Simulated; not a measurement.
Worked example: zone-centre phonon calculation of InBi (F-43m, 2 atoms in the cell).

Method: LDA (PW92), default PAW files made with PBE (plane waves).

```
InBi
1.0
    0.00000     3.39369     3.39369
    3.39369     0.00000     3.39369
    3.39369     3.39369     0.00000
In Bi
1 1
Cartesian
  0.00000   0.00000   0.00000
  1.69685   1.69685   1.69685
```

Reference input (self-consistent single point, DFT, LDA (PW92), plane waves, default PAW files made with PBE): basis.ecutwfc = 420 eV; kpoints.mp_grid.grid = 9 9 9; hamiltonian.xc = lda; hamiltonian.pseudopotentials = {kind: paw} (the program's default PAW files); scf.occupations.method = gaussian; scf.occupations.width = 0.1 eV. This run's input differs from it in these lines:

Input:
```diff
@@ -10,3 +10,3 @@
 basis:
-  ecutwfc: 420.0 eV
+  ecutwfc: 295.0 eV
 kpoints:
@@ -22,6 +22,4 @@
     width: 0.1 eV
-output:
-  forces: true
-  eigenvalues: true
-  stress: true
+phonons:
+  method: dfpt
```

Log, with long lists cut:

```
SCF iter   1: F=—  HF=-17542.707436 eV  |F-HF|=—  |Δ(HF+E_count)|=         —  Δρ=7.77e-3  dr2=2.79e-2  ethr=1.77e-3  ⟨swp⟩=5.4  Hψ=6391  notcnv=0
all-band conjugate gradients solve this SCF's bands
preconditioner: auto → Kerker (q_TF=auto, 2.299 Å⁻¹)
SCF iter   2: F=—  HF=-17542.695972 eV  |F-HF|=—  |Δ(HF+E_count)|=   1.15e-2  Δρ=3.46e-3  dr2=7.41e-3  ethr=9.97e-5  ⟨swp⟩=2.0  Hψ=2417  notcnv=0
   [... lines left out ...]
SCF iter   7: F=—  HF=-17542.693917 eV  |F-HF|=—  |Δ(HF+E_count)|=   4.37e-6  Δρ=4.02e-6  dr2=1.46e-8  ethr=3.68e-9  ⟨swp⟩=2.0  Hψ=1641  notcnv=0
SCF iter   8: F=—  HF=-17542.693917 eV  |F-HF|=—  |Δ(HF+E_count)|=   4.75e-9  Δρ=7.27e-7  dr2=4.35e-10  ethr=5.22e-11  ⟨swp⟩=2.0  Hψ=2390  notcnv=0
SCF iter   9: F=—  HF=-17542.693917 eV  |F-HF|=—  |Δ(HF+E_count)|=  1.86e-10  Δρ=2.35e-7  dr2=2.47e-11  ethr=1.55e-12  ⟨swp⟩=2.0  Hψ=2377  notcnv=0
SCF iter  10: F=-17542.693917 eV  HF=-17542.693917 eV  |F-HF|=7.28e-12  |Δ(HF+E_count)|=    0.00e0  Δρ=2.88e-8  dr2=6.76e-13  ethr=1.00e-12  ⟨swp⟩=5.7  Hψ=5743  notcnv=0
SCF 1 converged in 10 iterations: F = -17542.693917 eV  dr2 = 6.76e-13
DFPT response loops at Γ: preconditioner auto → Kerker (q_TF=auto, 2.299 Å⁻¹) (partly filled bands, converged f_vac=0.113) …
Free energy (F): -17542.693917 eV
Internal energy: -17542.691265 eV  (E = F + TS)
E sigma→0 (E₀):  -17542.692591 eV
Entropy (-TS):   -0.002652 eV (-1.326 meV/atom)
Fermi energy:    6.396978 eV
--- Phonons (Γ-DFPT): 2 representative perturbations + reference, on 75 of 729 k-points (Σ response iterations 6) ---
  k mesh reduced under 8 symmetry operations, with k and −k counted as one. Each operation leaves every solved displacement unchanged or reverses it
  ASR residual: 6.122e-5 → 0.000e0 eV/Å²; symmetrization residual: 9.032e-6 eV/Å²
  ASR residual per site (eV/Å²): 6.12e-5 9.45e-7
  Γ frequencies (cm⁻¹): 0.00 0.00 0.00 127.58 127.58 127.58
  non-analytic LO–TO correction: not included (Born effective charges unavailable; polar crystals: no LO–TO splitting at Γ)
```

The run converged in 10 iterations. 

Summary of the result:
Free energy E − TS (on the zero of these files): -17542.6939 eV
Fermi level (on the code's own zero): 6.40 eV
Zone-centre frequencies (cm⁻¹; negative means imaginary): 0, 0, 0, 128, 128, 128

This zincblende cell is a hypothetical phase: InBi itself crystallises in a tetragonal structure of the PbO type, so these frequencies aren't those of the known compound. The cell comes from a database of computed structures, without a prior relaxation at this level. Its lattice was rescaled by up to half a per cent. The cutoff lies below the one recommended for these files.
